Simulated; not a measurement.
We look at the energy of one form of SiNF over another. The value is E(A) − E(B), in meV per atom.

A: SiNF (P3m1), 3 atoms in the cell; this is a structure built by hand that this text hasn't matched to a measured one, k-point mesh 18×18×6 on the run's own vectors.
```xyz
3
Lattice="2.9101 0.0000 0.0000 -1.4550 2.5202 0.0000 0.0000 0.0000 4.7734" Properties=species:S:1:pos:R:3 pbc="T T T"
Si     0.0000     0.0000     3.0096
N      1.4550     0.8401     3.4611
F      0.0000     0.0000     1.3974
```

B: SiNF (P1), 9 atoms in the cell; this is a structure built by hand that this text hasn't matched to a measured one, k-point mesh 8×8×6 on the run's own vectors.
```xyz
9
Lattice="4.7898 0.3436 0.0348 2.6814 4.8580 0.0316 0.0799 0.0861 5.4062" Properties=species:S:1:pos:R:3 pbc="T T T"
Si     6.1825     2.5280     1.2506
Si     2.9400     2.9098     3.6398
Si     5.7791     5.2524     2.4988
N      2.0319     0.6883     1.2599
F      2.0239     3.1130     5.1387
N      3.6291     1.4318     3.6183
F      4.6371     2.6250     0.8789
F      3.9343     4.1374     3.9040
N      6.5580     3.7093     2.4709
```

All numbers come from an electronic-structure code, plane waves with PAW, the program's default PAW set, cutoff 420 eV, 500 eV for r2SCAN. The structures are at rest with PBE+D3(BJ); other levels are single points on them. HSE06 runs on coarser k-point meshes, mended by the PBE difference between the two meshes. Neutral cells; Fermi-Dirac smearing of at most 0.05 eV in the solids, energies taken to zero width. The lattices are those relaxed with PBE+D3(BJ), so at other levels the solids can be strained, which adds to the spread. A dispersion term (D3(BJ), or D4 for r2SCAN) was computed beside these levels and is taken off wherever the name lacks it. No zero-point or thermal terms. No structure search was made; lower ones may exist. No phonons were computed, so the higher form may be unstable once its symmetry is let go.

**Question.** What is the computed value (PBE+D3(BJ))?

**Answer.** -310 meV/atom for A less B, so SiNF (P3m1) (A) lies lower.

**Question.** List the value at the remaining levels and say how far they part.

**Answer.** 
| Method | value (meV/atom) | less PBE+D3(BJ) |
|---|---|---|
| PBE | -294 | 16 |
| r2SCAN+D4 | -328 | -18 |
| HSE06 | -323 | -13 |

The levels shown span 34 meV/atom, from r2SCAN+D4 (-328) to PBE (-294).
